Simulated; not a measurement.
One structure in several materials: (100) film, 5 layers, bare. Model cells with vacuum, each cut from its own PBE crystal and relaxed in the symmetry of the start; in-plane lattice held, smallest surface cell. Spin was allowed only where a name says so.

Candidates: Pt (fcc); Rh (fcc); Cu (fcc); Ag (fcc). Spin-orbit coupling is left out.

**Question.** Rank these by work function (lowest first), as PBE run with an electronic-structure code gives it.

**Answer.** Ag (fcc) (4.2 eV), Cu (fcc) (4.5 eV), Rh (fcc) (5.1 eV), Pt (fcc) (5.7 eV)
